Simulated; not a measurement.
Output of an unnamed-code run (abridged):

```
WARN dft: RAYON_NUM_THREADS=1 ignored (pool sized by the plan → 1); use --threads N
basis.fft_grid_basis auto: the FFT boxes are laid along the combinations [[1, 0, -1], [0, 1, -1], [0, 0, 1]] of the cell's own vectors, 4.026, 4.026 and 8.875 …
Pseudopotentials: kind: paw
Pseudopotential: In, paw, valence charge 13
Pseudopotential: Se, paw, valence charge 16
Crystal: 4 atoms, lattice volume = 120.262 Å³
Basis set: ecut = 420.4159175005146 eV, 2351 PW (Γ), FFT grids on a1−a3, a2−a3, a3, exchange–correlation on 54×54×120 points (8 copies of the dense FFT grid, shifted against one another)
Bands: 35, of which v1, the nominal top of the filled ones, is band 29 counted from 1 (28 counted from 0)
Symmetry: 6 space group operations
Space group: R3m (ITA 160), of the structure as read, at distance tolerance 4.9e-5 Å
k-points: 19 of 125 (time reversal used)
PAW frozen core: In, regenerated for the run's functional, and the local potential with it
PAW frozen core: Se, regenerated for the run's functional, and the local potential with it
Initial density: superposition of atomic densities (chi_scale 0.1, normalization cell, long waves kept (reshape's long-wave potential 0.70 eV rms))
Initial wavefunctions: pseudopotential atomic-orbital guess
Eigensolver: davidson
Functional: x = pbesol(κ = 0.804, μ = 0.12345679012345678), c = pbesol(β = 0.046)
SCF iter   1: F=—  HF=-21903.817328 eV  |F-HF|=—  |Δ(HF+E_count)|=         —  Δρ=4.77e-2  dr2=1.39e1  ethr=3.10e-3  ⟨swp⟩=5.0  Hψ=2332  notcnv=0  defer=75
all-band conjugate gradients solve this SCF's bands
preconditioner: auto → Resta (q_TF=auto, 2.416 Å⁻¹)
SCF iter   2: F=—  HF=-21901.423975 eV  |F-HF|=—  |Δ(HF+E_count)|=    2.39e0  Δρ=1.86e-2  dr2=4.21e-1  ethr=3.10e-3  ⟨swp⟩=3.3  Hψ=1334  notcnv=0  defer=76
SCF iter   3: F=—  HF=-21901.292264 eV  |F-HF|=—  |Δ(HF+E_count)|=   1.32e-1  Δρ=1.07e-2  dr2=1.09e-1  ethr=7.25e-4  ⟨swp⟩=2.2  Hψ=1318  notcnv=0  defer=76
SCF iter   4: F=—  HF=-21901.260117 eV  |F-HF|=—  |Δ(HF+E_count)|=   3.21e-2  Δρ=1.48e-3  dr2=5.92e-3  ethr=1.88e-4  ⟨swp⟩=2.4  Hψ=1210  notcnv=0  defer=76
SCF iter   5: F=—  HF=-21901.257232 eV  |F-HF|=—  |Δ(HF+E_count)|=   2.89e-3  Δρ=7.84e-4  dr2=9.61e-4  ethr=1.02e-5  ⟨swp⟩=2.1  Hψ=1234  notcnv=0  defer=76
SCF iter   6: F=—  HF=-21901.257869 eV  |F-HF|=—  |Δ(HF+E_count)|=   6.38e-4  Δρ=1.87e-4  dr2=1.34e-4  ethr=1.66e-6  ⟨swp⟩=2.0  Hψ=822  notcnv=0  defer=76
SCF iter   7: F=—  HF=-21901.257911 eV  |F-HF|=—  |Δ(HF+E_count)|=   4.20e-5  Δρ=6.75e-5  dr2=1.76e-5  ethr=2.31e-7  ⟨swp⟩=2.0  Hψ=1097  notcnv=0  defer=25
SCF iter   8: F=—  HF=-21901.257908 eV  |F-HF|=—  |Δ(HF+E_count)|=   3.23e-6  Δρ=2.23e-5  dr2=1.06e-6  ethr=3.04e-8  ⟨swp⟩=2.0  Hψ=1211  notcnv=0  defer=22
SCF iter   9: F=—  HF=-21901.257909 eV  |F-HF|=—  |Δ(HF+E_count)|=   1.25e-6  Δρ=1.02e-5  dr2=3.61e-7  ethr=1.83e-9  ⟨swp⟩=2.0  Hψ=1196  notcnv=0  defer=22
SCF iter  10: F=-21901.257910 eV  HF=-21901.257910 eV  |F-HF|=4.50e-9  |Δ(HF+E_count)|=   1.40e-7  Δρ=3.19e-6  dr2=1.38e-8  ethr=1.72e-10  ⟨swp⟩=9.8  Hψ=3690  notcnv=0
SCF 1 converged in 10 iterations: F = -21901.257910 eV  dr2 = 1.38e-8
SCF converged after 10 iterations
Free energy (F): -21901.257910 eV
Harris-Foulkes:  -21901.257910 eV  (|F-HF|=4.50e-9)
Internal energy: -21901.257910 eV  (E = F + TS)
E sigma→0 (E₀):  -21901.257910 eV
Fermi energy:    6.398595 eV
--- Per-component energies (eV) ---
  E_band       = -948.054691
  E_kinetic    = 658.734975
  E_local      = -8410.457926  (includes V_loc(G=0)·N_el)
  E_nonlocal   = -48.261360
  E_hartree    = 4072.253503
  E_xc         = -451.730900
  E_vxc        = -358.858531  (∫ρ·V_xc dr)
  E_paw        = -12448.994966  (= ΣΔE_a)
  E_vpaw       = -933.721717  (= ΣTr[D̂ρ^β])
  E_aug_tail   = -0.000445  (compensation charges beyond the density's cutoff)
  E_ewald      = -5275.289501
  E_core_change = 2.488711  (= ΣΔE_core)
  E_smearing   = -0.000000  (= −TS)
  E_closure    = -0.000000  (closes the sum)
  Σ components = -21901.257910   (vs F -21901.257910, Δ=0.00e0)
--- Forces (eV/Å), atoms counted from 1 ---
  atom   1  In     0.00000000    -0.00000000    -0.64054485
  atom   2  In    -0.00000000    -0.00000000     0.34182215
  atom   3  Se     0.00000000    -0.00000000    -0.10465346
  atom   4  Se     0.00000000    -0.00000000     0.40338493
  max |Σ_I F_I| component: 8.77e-6 eV/Å
--- Stress (GPa, compression-positive) ---
        0.527848       0.000000       0.000000
        0.000000       0.527848       0.000000
       -0.000000       0.000000      -0.445819
  P = ⅓ Tr σ = 0.2033 GPa (2.033 kbar)
  The stress holds the Pulay correction. Without it, at fixed plane waves, as pw.x and ABINIT print it: P = 0.1885 GPa
--- Band table (eV; the first three rows and the last of 19) ---
  k-point 0: bands = ["-40.9080", "-40.9080", "-40.8694", "-40.8694", "-40.8555", "-40.7996", "-40.7996", "-40.7703", "-40.7703", "-40.7595", "-8.0422", "-7.8878", "-7.8878", "-7.7999", "-7.7999", "-7.7540", "-7.7540", "-7.6289", "-7.5983", [...]
  k-point 1: bands = ["-40.9080", "-40.9079", "-40.8694", "-40.8694", "-40.8555", "-40.7996", "-40.7995", "-40.7703", "-40.7703", "-40.7594", "-8.1015", "-7.9673", "-7.9249", "-7.8750", "-7.7871", "-7.7858", "-7.7303", "-7.6407", "-7.6006", [...]
  k-point 2: bands = ["-40.9079", "-40.9077", "-40.8694", "-40.8694", "-40.8554", "-40.7996", "-40.7994", "-40.7703", "-40.7703", "-40.7593", "-8.2349", "-8.0813", "-7.9597", "-7.8670", "-7.8038", "-7.7523", "-7.6915", "-7.6565", "-7.6014", [...]
  k-point 18: bands = ["-40.9080", "-40.9079", "-40.8694", "-40.8694", "-40.8555", "-40.7996", "-40.7995", "-40.7703", "-40.7703", "-40.7594", "-8.0978", "-7.9692", "-7.9274", "-7.8752", "-7.7876", "-7.7857", "-7.7304", "-7.6423", "-7.6005", [...]
```

The structure:

```xyz
4
Lattice="2.0132 1.1623 8.5655 -2.0132 1.1623 8.5655 0.0000 -2.3247 8.5655" Properties=species:S:1:pos:R:3 pbc="T T T"
In     0.0000     0.0000     2.8856
In     0.0000     0.0000     0.0470
Se     0.0000     0.0000    15.9244
Se     0.0000     0.0000    21.2203
```

**Question.** What input produced this log?

**Answer.** Other spellings and defaults could give the same log, and not every line can be read from it. The input that was run (DFT, PBEsol, plane waves, PAW files made with PBE):

Unnamed-code input:
```yaml
# InSe
crystal:
  lattice:
    - [2.01322800, 1.16233800, 8.56548000]
    - [-2.01322800, 1.16233800, 8.56548000]
    - [0.00000000, -2.32467600, 8.56548000]
  atoms:
    - { symbol: In, position_ang: [-0.00000000, -0.00000000, 2.88560743] }
    - { symbol: In, position_ang: [-0.00000000, -0.00000000, 0.04702449] }
    - { symbol: Se, position_ang: [0.00000000, -0.00000000, 15.92441792] }
    - { symbol: Se, position_ang: [0.00000000, 0.00000000, 21.22030003] }
basis:
  ecutwfc: 30.9 Ry
kpoints:
  mp_grid: { grid: [5, 5, 5] }
hamiltonian:
  xc: pbesol
  pseudopotentials: { paw: { folder: ./paw }, kind: paw }
scf:
  occupations: { method: fixed }
output:
  forces: true
  eigenvalues: true
  stress: true
```

The starting cell comes from a database of computed structures (which also holds hypothetical and non-ambient phases and stackings), without a prior relaxation at this level. Its lattice was rescaled by up to half a per cent. One atom was moved a little off its site on purpose. The unnamed code's pressure includes its estimate of the finite-basis (Pulay) stress.

The unnamed code is a program for electronic structure.
